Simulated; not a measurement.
## (Si,Ge)C: C₈GeSi₇

A 16-atom cell of (Si,Ge)C started in the wurtzite structure, site fractions Si 0.875, Ge 0.125, short-range order -0.14 in the first shell of the mixed sites (0 is random, a negative value favours unlike neighbours), space group Cm at the end.

Methods: PBE (plane waves to 420 eV, PAW); PBE with spin-orbit coupling (plane waves to 420 eV, PAW); HSE06 (plane waves to 420 eV, PAW). Geometries and values that name no level are of the first. Values not marked SOC have no spin–orbit coupling; PBE gaps are too small against experiment. Its k-point mesh 5×5×4, Fermi–Dirac width 0.01 eV. HSE06 ran on meshes of its own (3×3×3); its edges and gaps are taken over the mesh and over extra points off it, mostly where PBE has its edges.

* **volume per atom**: 10.71 Å³
* **C–Si bonds**: 1.901 Å on average, from 1.882 to 1.925 (28)
* **C–Ge bonds**: 1.966 Å on average, from 1.961 to 1.978 (4)
* **PBE gap over the mesh and listed points off it**: 2.34 eV
* **HSE06 gap (3×3×3 mesh)**: 3.20 eV
* **PBE+SOC gap on the 5×5×4 mesh alone**: 2.59 eV (PBE without SOC on the same mesh: 2.60 eV)

```yaml
crystal:
  lattice:
    - [-3.11096, 0.00081, -5.10937]
    - [3.11097, 0.00067, -5.10938]
    - [3.11109, -5.38876, 0.00078]
  atoms:
    - { symbol: Si, position: [0.91355, 0.58144, 0.33210] }
    - { symbol: Si, position: [0.41652, 0.08457, 0.33195] }
    - { symbol: Si, position: [0.91606, 0.58115, 0.83470] }
    - { symbol: Si, position: [0.41585, 0.08136, 0.83470] }
    - { symbol: Si, position: [0.83344, 0.16510, 0.16640] }
    - { symbol: Si, position: [0.33150, 0.66705, 0.16640] }
    - { symbol: Si, position: [0.83297, 0.16531, 0.66766] }
    - { symbol: Ge, position: [0.33124, 0.66521, 0.66603] }
    - { symbol: C, position: [0.72646, 0.39378, 0.33267] }
    - { symbol: C, position: [0.22593, 0.90231, 0.32361] }
    - { symbol: C, position: [0.73849, 0.38677, 0.83848] }
    - { symbol: C, position: [0.22526, 0.90000, 0.83847] }
    - { symbol: C, position: [0.14473, 0.47923, 0.16693] }
    - { symbol: C, position: [0.64615, 0.97781, 0.16693] }
    - { symbol: C, position: [0.13762, 0.47161, 0.66602] }
    - { symbol: C, position: [0.64423, 0.97729, 0.66696] }
```
